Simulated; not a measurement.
Results of BLYP (plane waves, PAW) for antifluorite K₂O.

Run with plane-wave cutoff 520 eV, 10×10×10 k mesh, Fermi–Dirac smearing 0.01 eV, scalar-relativistic PAW data made under PBE.

The cell has the measured lattice: a = 6.440 Å, b = 6.440 Å, c = 6.440 Å, α = 90.00°, β = 90.00°, γ = 90.00°.

Q: Estimate the band gap and smallest direct gap on the k points sampled that the calculation returns.

A: 
* **band gap**: 1.89 eV (indirect)
* **smallest direct gap on the k points sampled**: 2.35 eV

Note: cell and atoms aren't relaxed at this level (pressure 1.5 GPa).

Static lattice: no zero-point or thermal effects.

The program is a quantum-chemistry and plane-wave code.
